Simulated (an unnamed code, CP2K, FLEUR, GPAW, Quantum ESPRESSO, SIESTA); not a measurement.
# Code comparison for CaClF (P4/nmm, 6 atoms in the cell)

Self-consistent single point.

```
CaClF
1.0
    3.87066     0.00000     0.00000
    0.00000     3.87066     0.00000
    0.00000     0.00000     6.83236
Ca Cl F
2 2 2
Cartesian
  0.00000   1.93533   5.49889
  1.93533   0.00000   1.33347
  1.93533   0.00000   4.40755
  0.00000   1.93533   2.42480
  1.93533   1.93533   0.00000
  0.00000   0.00000   0.00000
```

Shared settings, as the unnamed code writes them: kpoints.mp_grid.grid = 7 7 4; scf.occupations.method = fermi_dirac; scf.occupations.width = 0.05 eV. Potentials and cutoffs stand in the table.

```
code                                                                                                                                      model  pressure (GPa)  largest force (eV/Å)  gap on the mesh (eV)         cutoff
----------------  -----------------------------------------------------------------------------------------------------------------------------  --------------  --------------------  --------------------  -------------
Quantum ESPRESSO                                                                           PBEsol, SSSP 1.1.2 efficiency (PBE) pseudopotentials           -1.51                 0.092                 5.551          40 Ry
GPAW                                                                                      PBEsol, GPAW PAW datasets PBEsol (made by gpaw-setup)               –                 0.077                 5.542         900 eV
SIESTA            GGA PBEsol, numerical atomic orbitals TZP, PseudoDojo PBEsol standard norm-conserving potentials (rewritten from UPF to PSML)           -0.29                 0.152                 5.986    grid 300 Ry
unnamed                                                                                                 PBEsol, default PAW files made with PBE           -1.67                 0.106                 5.543         420 eV
CP2K                                                                 PBEsol, GPW, DZVP-MOLOPT-SR-GTH basis, GTH-PBE potentials (GTH_POTENTIALS)           -0.10                 0.086                 5.788    grid 550 Ry
FLEUR                                                                           PBEsol, all-electron FLAPW (FLEUR), scalar-relativistic valence               –                 0.081                 5.559  Kmax 4 1/bohr
```

Size of the force on each atom (eV/Å): Sizes of forces hide their directions.

```
code                Ca1    Ca2    Cl3    Cl4     F5     F6
----------------  -----  -----  -----  -----  -----  -----
Quantum ESPRESSO  0.092  0.092  0.026  0.026  0.000  0.000
GPAW              0.077  0.077  0.030  0.030  0.000  0.000
SIESTA            0.102  0.102  0.152  0.152  0.000  0.000
unnamed           0.106  0.106  0.025  0.025  0.000  0.000
CP2K              0.086  0.086  0.068  0.068  0.000  0.000
FLEUR             0.081  0.081  0.010  0.010  0.000  0.000
```

A dash marks a value that a program does not give, or that is left out as unsure.

Gaps are read on the mesh.

The spread over the programs that give each value: pressure within 1.57 GPa; largest force within 0.075 eV/Å; gap on the mesh within 0.444 eV.

SIESTA and CP2K use small atom-centred bases, whose incompleteness enters pressures, forces and empty levels differently from a plane-wave cutoff. FLEUR treats all electrons, but the usual bases taken here (sphere radii, linearisation, local orbitals, empty states) were not tested for convergence, so the values are no reference for the others. The unnamed code's pressure is given at a fixed set of plane waves, as the other plane-wave codes print theirs; with its correction for the finite basis it is -1.42 GPa (the shift of 0.25 GPa shows how far the cutoff is from converged). The pressure of GPAW is left out: its cutoff lies under the one at which its stress was checked. In the pressure, SIESTA (by 1.30) and CP2K (by 1.49) lie more than 1 GPa from the median of the plane-wave programs. In the gap, SIESTA (by 0.443) and CP2K (by 0.245) lie more than 0.12 eV from the median of the plane-wave programs. In the force vectors, SIESTA (by 0.193) and CP2K (by 0.177) lie more than 0.08 eV/Å from the median of the plane-wave programs.

The starting cell comes from a database of computed structures (which also holds hypothetical and non-ambient phases and stackings), without a prior relaxation at this level. Its lattice was rescaled by a random factor within 2.5 % of one.

Keys are those of the unnamed code.
